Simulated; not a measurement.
# Sr2NiMoO6: pressure series

The parent structure is Sr2NiMoO6 (space group Fm-3m, No. 225; a = 7.8055 Å; ferromagnetic).

Cell and atoms are relaxed at each pressure.

Method: plane-wave PAW DFT at the PBEsol level (unnamed code 420 eV), scalar-relativistic without spin-orbit coupling.

Notes on the quantities. enthalpy: H = E + PV relative to the base's energy.

```tsv
change	lattice parameter a	enthalpy	smallest direct gap	largest site moment	band gap
base	7.805 Å	–	0.94 eV	1.55 μB	0.66 eV
pressure −2 GPa	___	-0.15 eV/atom	0.92 eV	1.55 μB	0.68 eV
pressure 4.2 GPa	7.741 Å	+0.31 eV/atom	0.98 eV	1.54 μB	0.61 eV
pressure 9 GPa	7.677 Å	+0.65 eV/atom	0.95 eV	1.53 μB	___
pressure 18 GPa	7.574 Å	+1.27 eV/atom	0.85 eV	1.52 μB	0.47 eV
pressure 30 GPa	7.462 Å	+2.07 eV/atom	0.66 eV	1.50 μB	___
```

Problem. What belongs in the blanks?

Solution. 
- pressure −2 GPa, lattice parameter a: 7.839 Å
- pressure 9 GPa, band gap: 0.56 eV
- pressure 30 GPa, band gap: 0.36 eV

Load acts through the strain it causes; cell and atoms are relaxed under it. Stability against distortions was not tested. Competing high-pressure phases were not computed. No Hubbard U is applied and the magnetic state is the run's own (Sr2NiMoO6 ferromagnetic); other magnetic orders, which need larger cells, were not tried and can change the gap. Where the two band edges lie in opposite spin channels, the gap is a spin-flip gap.
